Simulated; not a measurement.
```yaml
crystal:
  lattice:
    - [3.18110, 0.00000, 0.00000]
    - [-1.59055, 2.75491, 0.00000]
    - [0.00000, 0.00000, 36.17991]
  atoms:
    - { symbol: Zn, position: [0.33333, 0.66667, 0.00343] }
    - { symbol: O, position: [0.33333, 0.66667, 0.05775] }
    - { symbol: Zn, position: [0.66667, 0.33333, 0.07876] }
    - { symbol: O, position: [0.66667, 0.33333, 0.13308] }
    - { symbol: Zn, position: [0.33333, 0.66667, 0.15407] }
    - { symbol: O, position: [0.33333, 0.66667, 0.20839] }
    - { symbol: Zn, position: [0.66667, 0.33333, 0.22938] }
    - { symbol: O, position: [0.66667, 0.33333, 0.28370] }
    - { symbol: Zn, position: [0.33333, 0.66667, 0.30474] }
    - { symbol: O, position: [0.33333, 0.66667, 0.35900] }
    - { symbol: Zn, position: [0.66667, 0.33333, 0.38029] }
    - { symbol: O, position: [0.66667, 0.33333, 0.43361] }
    - { symbol: Cd, position: [0.33333, 0.66667, 0.46585] }
    - { symbol: O, position: [0.33333, 0.66667, 0.52472] }
    - { symbol: Cd, position: [0.66667, 0.33333, 0.55717] }
    - { symbol: O, position: [0.66667, 0.33333, 0.61594] }
    - { symbol: Cd, position: [0.33333, 0.66667, 0.64839] }
    - { symbol: O, position: [0.33333, 0.66667, 0.70718] }
    - { symbol: Cd, position: [0.66667, 0.33333, 0.73956] }
    - { symbol: O, position: [0.66667, 0.33333, 0.79848] }
    - { symbol: Cd, position: [0.33333, 0.66667, 0.83070] }
    - { symbol: O, position: [0.33333, 0.66667, 0.88993] }
    - { symbol: Cd, position: [0.66667, 0.33333, 0.92188] }
    - { symbol: O, position: [0.66667, 0.33333, 0.98242] }
```

Calculation: PBE (plane waves to 420 eV, PAW). Spin–orbit coupling is left out; PBE gaps are too small against experiment. Its k-point mesh 12×12×1, Fermi–Dirac width 0.01 eV.

Question: This cell holds two materials in layers. Name them, and give its gap.

Answer: A (0001) superlattice of 6 layers of ZnO and 6 of CdO (both in the wurtzite type), in-plane lattice that of ZnO strained by -3 %; the cell holds Zn6O12Cd6 (CdO held in this type, which need not be the stable form).
```
Quantity                                                                                  Value
----------------------------------------------------------------------  -----------------------
strain of bulk ZnO held on this lattice, in plane and along the normal    -3.00 %, then +2.69 %
strain of bulk CdO held on this lattice, in plane and along the normal  -13.32 %, then +13.86 %
PBE gap of the superlattice over the mesh and listed points off it                under 0.05 eV
slope of the mean potential energy in ZnO                                        +7.1 MV/cm × e
slope of the mean potential energy in CdO                                        -4.7 MV/cm × e
```
